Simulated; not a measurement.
A structure of SnS2 on SnS2 (SnS2 octahedral (1T); facing S atop S, which symmetry holds and which is mostly a maximum against sliding) off equilibrium:

```xyz
6
Lattice="3.6643 0.0000 0.0000 -1.8321 3.1734 0.0000 0.0000 0.0000 27.0200" Properties=species:S:1:pos:R:3 pbc="T T T"
S      1.8321     1.0578     9.0000
Sn     0.0000     0.0000    10.4800
S      0.0000     2.1156    11.9600
S      0.0000     2.1156    15.0600
Sn     1.8321     1.0578    16.5400
S      0.0000     0.0000    18.0200
```

These are PBE+D3(BJ) (plane waves to 420 eV, PAW) values and carry that method's errors. Spin–orbit coupling is left out. Its k-point mesh 9×9×1, Fermi–Dirac width 0.01 eV. A dipole correction is on.

Problem. What forces act on the atoms (eV/Å, in the order given)?

Solution. 
```
atom     Fx     Fy      Fz
----  -----  -----  ------
S1    0.000  0.000  -0.066
Sn2   0.000  0.000  -0.073
S3    0.000  0.000  -0.274
S4    0.000  0.000   0.274
Sn5   0.000  0.000   0.073
S6    0.000  0.000   0.066
```
